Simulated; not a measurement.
The parent structure is TiSi (space group Pnma, No. 62; a = 6.535 Å, b = 3.647 Å, c = 5.009 Å; a cell from a computed database, its experimental status unchecked).

(Cell as relaxed with PBE.)

Levels (PAW, earlier PAW set): PBE (420 eV, spin-orbit coupling left out); r2SCAN (500 eV, spin-orbit coupling left out).

Each level relaxes its own structure.

| base | PBE | r2SCAN |
|---|---|---|
| volume per atom | 14.92 Å³ | 14.75 Å³ |
| band gap | zero | zero |

One thing is altered: a hydrostatic pressure of 10 GPa.

```csv
quantity,PBE,r2SCAN
volume per atom,14.04 Å³,___
band gap,zero,___
```

What does r2SCAN give?


- volume per atom, r2SCAN: 13.92 Å³
- band gap, r2SCAN: zero

PBE's volume per atom lies 0.12 Å³ above r2SCAN's (0.9 %); the two agree on the band gap. Neither level is exact; r2SCAN is the comparison here, not a measurement.

Load acts through the strain it causes; cell and atoms are relaxed under it. Stability against distortions was not tested. Competing high-pressure phases were not computed. The final runs are not spin-polarised.
